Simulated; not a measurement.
CrF2 (P2₁/c, No. 14) was calculated with PBE+U (plane waves, PAW).

Numerical settings: plane-wave cutoff 500 eV, 14×8×8 k mesh (along the axes of the cell as run), Fermi–Dirac smearing 0.05 eV, U_eff Cr 3.7 eV, spin-polarised start, scalar-relativistic PAW data made under PBE.

Cell (relaxed at this level):

```
CELL_PARAMETERS angstrom
      3.62419     0.00000     0.02624
      0.00000     4.78762     0.00000
     -2.96274     0.00000     4.79115
ATOMIC_POSITIONS crystal
  Cr 0.00000 0.50000 0.50000
  Cr 0.00000 0.00000 0.00000
  F  0.24442 0.20017 0.79495
  F  0.75558 0.79983 0.20505
  F  0.75558 0.70017 0.70505
  F  0.24442 0.29983 0.29495
```

Question: Predict the band gap.

Answer: 
* **band gap**: 2.75 eV (on the SCF k mesh)

Note: the magnetic order was assumed, not searched for or taken from measurement; the volume lies 7 % above that of the published cell.

Computed values are for the static lattice.

The program is a code for electronic structure.
